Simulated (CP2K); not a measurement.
## A short convergence ladder for Te (P3_121, 3 atoms in the cell)

```yaml
crystal:
  lattice:
    - [4.43770, 0.00000, 0.00000]
    - [-2.21885, 3.84316, 0.00000]
    - [0.00000, 0.00000, 5.90035]
  atoms:
    - { symbol: Te, position: [0.00000, 0.26300, 0.66667] }
    - { symbol: Te, position: [0.73700, 0.73700, 0.00000] }
    - { symbol: Te, position: [0.26300, 0.00000, 0.33333] }
```

Base method: LDA (Pade form), GPW, DZVP-MOLOPT-SR-GTH basis, GTH-PADE potentials (GTH_POTENTIALS) (CP2K).

Base settings: CUTOFF = 400 Ry; REL_CUTOFF = 50 Ry; SMEAR/METHOD = FERMI_DIRAC; ELECTRONIC_TEMPERATURE = 232.09 K; KPOINTS/SCHEME = MONKHORST-PACK 3 3 2; GAMMA_CENTERED = T; XC_FUNCTIONAL = PADE; Te/BASIS_SET = DZVP-MOLOPT-SR-GTH-q6; Te/POTENTIAL = GTH-PADE-q6; METHOD = GPW.

Core times come from one kind of shared machine, to one figure; runs under 30 s give none.

**The size of the supercell around a displaced atom**

On Te (P3_121, 3 atoms in the cell), and larger cells.

Steps: 1 x 1 x 1 supercell, one Te atom moved by 0.02 angstrom along z; 2 x 1 x 1 supercell, one Te atom moved by 0.02 angstrom along z; then 2 x 2 x 1, 2 x 2 x 2 and 3 x 2 x 2. The k-meshes are 3 3 2, 2 3 2, 2 2 2, 2 2 1 and 1 2 1. They are thinned only roughly in proportion, so the k-point density changes too, also between 3 and 6 atoms, and the differences mix cell size with mesh. Only between 12 and 24 atoms does the density stay the same.

Only quantities that move along the ladder and can be compared are tabulated.

```csv
atoms,largest change of a force by the displacement (eV/Å),core time / last (rough)
3,0.1089,–
6,0.1202,–
12,0.1222,0.3
24,0.1198,0.5
36,0.1188,1
```

Smallest size that holds the largest change of a force by the displacement within 0.005 eV/Å of the last step, with all finer ones: 6; the step before is off by 0.0099 eV/Å.

On the base run: the starting cell has typed, rounded lattice constants, without a prior relaxation at this level. Its lattice was rescaled by up to half a per cent. Values carry the incompleteness of an atom-centred basis.
